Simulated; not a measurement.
H on the 1x1 (0001) surface of hexagonal WC (cut with top plane W), one in a 2x1 cell, energies for each (14.8 Å²). Energies are against ½ H2(g), without zero-point or thermal terms; each row is named by its start.

Host crystal: hexagonal WC, a metal or without a clear band gap (PBE).

All values below come from PBE (plane waves to 420 eV, PAW).

Slab: 15 atoms, 8.4 Å thick at the start under the adsorbate (thin: gaps and levels are the slab's own); k 6x12x1, smearing 0.1 eV, dipole-corrected; 6 atoms held, the rest relaxed; each run with such symmetry as its start has; no spin, no spin-orbit, no U, no dispersion correction.

A negative adsorption energy means that the adsorbate is more stable on the surface than in its reference. Starts that drift may end in the same place. Heights count from the host atoms within 0.3 Å of the top one.

```csv
starting site,E_ads (eV),height (Å),nearest host atom (Å),bonded to,Δ work function (eV),lateral drift (Å)
top W,-0.77,1.01,W 1.97,3 W,-0.56,1.7
over C at depth 1.4 Å,-0.59,1.07,W 2.00,3 W,-0.77,0.0
hollow W-W-W,-0.77,1.01,W 1.97,3 W,-0.55,0.0
bridge W-W (span 2.9 Å),-0.77,1.01,W 1.97,3 W,-0.56,0.8
```
